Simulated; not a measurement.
Start of a relaxation of (AlP)7/(ZnS)5 zinc blende (110) superlattice on AlP:

```
CELL_PARAMETERS angstrom
      3.89517     0.00000     0.00000
      0.00000     5.50745     0.00000
      0.00000     0.00000    23.19075
ATOMIC_POSITIONS crystal
  Al 0.00000 0.00000 0.00000
  P  0.50000 0.25000 0.00000
  Al 0.50000 0.50000 0.08398
  P  0.00000 0.75000 0.08398
  Al 0.00000 0.00000 0.16796
  P  0.50000 0.25000 0.16796
  Al 0.50000 0.50000 0.25194
  P  0.00000 0.75000 0.25194
  Al 0.00000 0.00000 0.33592
  P  0.50000 0.25000 0.33592
  Al 0.50000 0.50000 0.41991
  P  0.00000 0.75000 0.41991
  Al 0.00000 0.00000 0.50389
  P  0.50000 0.25000 0.50389
  Zn 0.50000 0.50000 0.58709
  S  0.00000 0.75000 0.58709
  Zn 0.00000 0.00000 0.66952
  S  0.50000 0.25000 0.66952
  Zn 0.50000 0.50000 0.75194
  S  0.00000 0.75000 0.75194
  Zn 0.00000 0.00000 0.83437
  S  0.50000 0.25000 0.83437
  Zn 0.50000 0.50000 0.91680
  S  0.00000 0.75000 0.91680
```

All values below come from PBE (plane waves to 420 eV, PAW). No spin–orbit coupling. Its k-point mesh 6×5×1, Fermi–Dirac width 0.01 eV.

Held fixed: cell quantities a, b, angles; free forces relaxed under 0.02 eV/Å.

### Question
What does it relax into, and how much energy is released?

### Answer
The energy falls by 0.084 eV, and the end has space group Pmm2, which the start had and the run cannot lower.

```
CELL_PARAMETERS angstrom
      3.89517     0.00000     0.00000
      0.00000     5.50745     0.00000
      0.00000     0.00000    23.16725
ATOMIC_POSITIONS crystal
  Al 0.00000 0.99682 0.00098
  P  0.50000 0.24123 0.99986
  Al 0.50000 0.48639 0.08401
  P  0.00000 0.73714 0.08332
  Al 0.00000 0.98755 0.16770
  P  0.50000 0.23753 0.16809
  Al 0.50000 0.48753 0.25194
  P  0.00000 0.73765 0.25194
  Al 0.00000 0.98755 0.33619
  P  0.50000 0.23753 0.33580
  Al 0.50000 0.48639 0.41988
  P  0.00000 0.73714 0.42057
  Al 0.00000 0.99682 0.50290
  P  0.50000 0.24123 0.50402
  Zn 0.50000 0.50275 0.58386
  S  0.00000 0.76255 0.58705
  Zn 0.00000 0.02272 0.66964
  S  0.50000 0.26807 0.66988
  Zn 0.50000 0.52142 0.75194
  S  0.00000 0.76793 0.75194
  Zn 0.00000 0.02272 0.83425
  S  0.50000 0.26807 0.83400
  Zn 0.50000 0.50275 0.92003
  S  0.00000 0.76255 0.91684
```
